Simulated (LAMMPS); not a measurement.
Quenches with several potentials: a melt of C (diamond structure), cooled from 5500 K to 300 K at 5e+13 K/s, at a fixed density of 2.4 g/cm³. The cell holds 64 atoms for CH.airebo, 216 for CH.rebo and MEAM SiC.meam, and 512 for the three Tersoff-type potentials, so small differences between rows can come from cell size and the single sample as well as from the potential. At this density all the glasses are under tension at 300 K, from about 4 GPa (SiC_Erhart-Albe.tersoff) to 23 GPa (MEAM SiC.meam). Energies are of the relaxed glass at this density, against diamond at its own zero-pressure volume.

The levels:
- CH.airebo: classical MD, pair style airebo 3.0 1 1, file CH.airebo (LAMMPS); Stuart, Tutein and Harrison, J Chem Phys, 112, 6472-6486 (2000)
- CH.rebo: classical MD, pair style rebo, file CH.rebo (LAMMPS)
- MEAM SiC.meam: classical MD, pair style meam, file SiC.meam (LAMMPS)
- SiCGe.tersoff-Si(D)-C: classical MD, pair style tersoff, file SiCGe.tersoff (SiCGe.tersoff-Si(D)-C) (LAMMPS); Tersoff, Phys Rev B, 39, 5566 (1989)
- SiC_1994.tersoff: classical MD, pair style tersoff, file SiC_1994.tersoff (LAMMPS); Tersoff, Phys Rev B, 49, 16349 (1994)
- SiC_Erhart-Albe.tersoff: classical MD, pair style tersoff, file SiC_Erhart-Albe.tersoff (LAMMPS); Erhart and Albe, Phys Rev B, 71, 035211 (2005)

```csv
potential,state,density,coordination number,most common C-C-C angle,energy above the crystal,rough cost (ms per atom and simulated ps)
MEAM SiC.meam,glass,2.40 g/cm³ (one sample),4.75 (counted to 2.18 Å),"at the 3° bin centred on 109.5°, after smoothing over three bins (mean of all 104°)",0.989 eV/atom,3 to 10
CH.airebo,glass,2.40 g/cm³ (one sample),3.06 (counted to 1.86 Å),"at the 3° bin centred on 115.5°, after smoothing over three bins (mean of all 118°)",0.264 eV/atom,30 to 100
CH.rebo,glass,2.40 g/cm³ (one sample),3.11 (counted to 1.86 Å),"at the 3° bin centred on 115.5°, after smoothing over three bins (mean of all 117°)",0.381 eV/atom,10 to 30
SiCGe.tersoff-Si(D)-C,glass,2.40 g/cm³ (one sample),3.11 (counted to 1.94 Å),"at the 3° bin centred on 118.5°, after smoothing over three bins (mean of all 117°)",0.330 eV/atom,3 to 10
SiC_1994.tersoff,glass,2.40 g/cm³ (one sample),3.85 (counted to 1.98 Å),"at the 3° bin centred on 106.5°, after smoothing over three bins (mean of all 109°)",0.879 eV/atom,10 to 30
SiC_Erhart-Albe.tersoff,glass,2.40 g/cm³ (one sample),3.10 (counted to 1.98 Å),"at the 3° bin centred on 118.5°, after smoothing over three bins (mean of all 117°)",0.274 eV/atom,3 to 10
```

Costs are rough: whole-run CPU time with set-up and analysis, from shared machines, in bands a factor of about three wide.

Caution: the potential MEAM SiC.meam is made for SiC, not for the elements.

Caution: at ambient pressure real C sublimes or decomposes before or as it melts, so this liquid is the model's.

Caution (rows CH.airebo; SiCGe.tersoff-Si(D)-C; SiC_1994.tersoff; SiC_Erhart-Albe.tersoff): the crystal lost its order only once it was widened to this density.
